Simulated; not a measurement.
Troubleshooting the program: a failed run on NaTaO3 (Pm-3m, 5 atoms in the cell). The aim is a self-consistent single point with DFT, PBEsol, plane waves, default PAW files made with PBE.

This input was run:

Input:
```yaml
crystal:
  lattice:
    - [3.931000, 0.000000, 0.000000]
    - [0.000000, 3.931000, 0.000000]
    - [0.000000, 0.000000, 3.931000]
  atoms:
    - { symbol: Ta, position: [0.500000, 0.500000, 0.500000] }
    - { symbol: Na, position: [0.000000, 0.000000, 0.000000] }
    - { symbol: O, position: [0.500000, 0.500000, 0.000000] }
    - { symbol: O, position: [0.000000, 0.500000, 0.500000] }
    - { symbol: O, position: [0.500000, 0.000000, 0.500000] }
basis:
  ecutwfc: 40
kpoints:
  mp_grid: { grid: [7, 7, 7], shift: [0.5, 0.5, 0.5] }
hamiltonian:
  xc: pbesol
  pseudopotentials: { kind: paw }
scf:
  occupations: { method: cold, width: 0.1 }
output:
  forces: true
  eigenvalues: true
  stress: true
```

Output (repeated stretches shortened):

```
SCF iter   1: F=—  HF=-12373.197203 eV  |F-HF|=—  |Δ(HF+E_count)|=         —  Δρ=1.16e0  dr2=6.48e2  ethr=1.77e-3  ⟨swp⟩=1.0  Hψ=701  notcnv=0
all-band conjugate gradients solve this SCF's bands
preconditioner: auto → LDOS
SCF iter   2: F=—  HF=-11804.358865 eV  |F-HF|=—  |Δ(HF+E_count)|=    5.69e2  S|Δr|=    0.00e0  Δρ=7.40e-2  dr2=4.95e0  ethr=1.77e-3  ⟨swp⟩=2.5  Hψ=1119  notcnv=0  defer=6
   [... lines left out ...]
SCF iter  11: F=-11800.971395 eV  HF=-11800.971395 eV  |F-HF|=7.23e-9  |Δ(HF+E_count)|=   5.75e-8  S|Δr|=    0.00e0  Δρ=7.80e-6  dr2=2.51e-8  ethr=2.50e-10  ⟨swp⟩=3.6  Hψ=1197  notcnv=0
the search or the solves at the SCF's close seem to have found levels that the self-consistency loop had missed (the run counts 2) …
Error: refused after 11 iterations: one_centre_occupation = 3.01e0 (threshold 2.00e0); read on the Na atom at site 1 (counted from 0), in its partial waves of l = 1. The loop had accepted its state. The figure is how many electrons the atom's PAW partial-wave expansion lays in one spin orbital inside its sphere. Of a state that the partial waves describe, at an atom whose sphere does not reach far into another's, it is at most what a level can hold: about one, and more with the corrected tetrahedra; the threshold leaves room over one. Most likely the run has filled a ghost state, a level that the dataset's projectors bind and the atom lacks (a dataset that is sound under one [...]
```

**Question.** Find the mistake and give the fix.

**Answer.** The fault is this: a cutoff meant in Ry typed as a bare number, read as eV. A bare number is read in the key's own unit, and eV, Ry (13.6 eV) and Ha (27.2 eV) lie far apart, so the setting ends up far from the one that was meant. To fix it, convert the value to the unit that the key expects. The run ended without a result after 11 iterations.

The sound input it was made from differs as follows (other fixes are possible; its 420 eV is a cutoff of its own and not 40 Ry converted, which would be higher):
```diff
-  ecutwfc: 40
+  ecutwfc: 420.0
```

With that input, the run converged in 7 iterations: free energy E − TS (on the zero of these files) -12970.6334 eV; pressure 2.29 GPa (DFT, PBEsol, plane waves, default PAW files made with PBE).

On the sound input: the starting cell comes from a database of published, mostly measured structures (it also holds non-ambient and calculated ones), without a prior relaxation at this level. Spin-orbit coupling is off. Spin polarisation is off. The program's pressure includes its estimate of the finite-basis (Pulay) stress. Without the estimate this run gives 1.67 GPa.
